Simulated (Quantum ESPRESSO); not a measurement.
Worked example: self-consistent single point of Re (P-3m1, 2 atoms in the cell) in Quantum ESPRESSO.

Computed with PBE, GBRV 1.5 ultrasoft (PBE) pseudopotentials (plane waves; Quantum ESPRESSO 7.5).

```yaml
crystal:
  lattice:
    - [1.37310, -2.37828, 0.00000]
    - [1.37310, 2.37828, 0.00000]
    - [0.00000, 0.00000, 4.43770]
  atoms:
    - { symbol: Re, position: [0.33333, 0.66667, 0.26127] }
    - { symbol: Re, position: [0.66667, 0.33333, 0.75000] }
```

Reference input (self-consistent single point, DFT, PBE, plane waves, GBRV 1.5 ultrasoft (PBE) pseudopotentials): ecutwfc = 40 Ry; ecutrho = 320 Ry; occupations = smearing; smearing = gauss; degauss = 0.0073499 Ry; potentials = {Re: re_pbe_v1.2.uspp.F.UPF}; K_POINTS = automatic 8 8 5 0 0 0; conv_thr = 1e-10 Ry; mixing_beta = 0.4. This run's input differs from it in these lines:

```diff
@@ -17,4 +17,4 @@
     occupations = 'smearing',
-    smearing = 'gauss',
-    degauss = 0.0073499,
+    smearing = 'fd',
+    degauss = 0.036749,
 /
@@ -30,3 +30,3 @@
 K_POINTS {automatic}
-8 8 5  0 0 0
+13 13 8  0 0 0
 CELL_PARAMETERS {alat}
```

The program printed (abridged):

```
     Self-consistent Calculation

     iteration #  1     ecut=    40.00 Ry     beta= 0.40

---- Real-time Memory Report at c_bands before calling an iterative solver
           214 MiB given to the printing process from OS
            58 MiB allocation reported by mallinfo(arena+hblkhd)
------------------

     negative rho (up, down):  2.767E-01 0.000E+00

     total energy              =    -381.34868649 Ry
     estimated scf accuracy    <       0.33274807 Ry

     iteration #  2     ecut=    40.00 Ry     beta= 0.40

---- Real-time Memory Report at c_bands before calling an iterative solver
   [... lines left out ...]
           255 MiB given to the printing process from OS
            68 MiB allocation reported by mallinfo(arena+hblkhd)
------------------

     negative rho (up, down):  2.766E-01 0.000E+00

     total energy              =    -381.36189490 Ry
     estimated scf accuracy    <          5.1E-10 Ry

     iteration # 12     ecut=    40.00 Ry     beta= 0.40

---- Real-time Memory Report at c_bands before calling an iterative solver
           255 MiB given to the printing process from OS
            68 MiB allocation reported by mallinfo(arena+hblkhd)
------------------

     negative rho (up, down):  2.766E-01 0.000E+00
     End of self-consistent calculation

     the Fermi energy is    24.9916 ev

!    total energy              =    -381.36189490 Ry
     estimated scf accuracy    <          1.6E-12 Ry
     smearing contrib. (-TS)   =      -0.10320743 Ry
     internal energy E=F+TS    =    -381.25868747 Ry

     convergence has been achieved in  12 iterations

     negative rho (up, down):  2.766E-01 0.000E+00

     Forces acting on atoms (cartesian axes, Ry/au):

     atom    1 type  1   force =     0.00000000    0.00000000   -0.02264900
     atom    2 type  1   force =     0.00000000    0.00000000    0.02264900

     Total force =     0.032031     Total SCF correction =     0.000003

     negative rho (up, down):  2.766E-01 0.000E+00
          total   stress  (Ry/bohr**3)                   (kbar)     P=      165.34
   0.00118515  -0.00000000   0.00000000          174.34       -0.00        0.00
   0.00000000   0.00118515   0.00000000            0.00      174.34        0.00
   0.00000000   0.00000000   0.00100158            0.00        0.00      147.34

   JOB DONE.
```

The run converged in 12 iterations. Against the reference run the free energy drops by 343 meV/atom, the pressure goes from 11.85 to 16.53 GPa and the largest force goes from 0.382 to 0.582 eV/Å.

The starting cell has typed, rounded lattice constants, without a prior relaxation at this level. Its lattice was rescaled by up to half a per cent. One atom was moved a little off its site on purpose. Spin polarisation is off. With a pressure of about 17 GPa the cell is away from its equilibrium volume at this level.

Cost on one core of a shared machine: roughly 60 s.
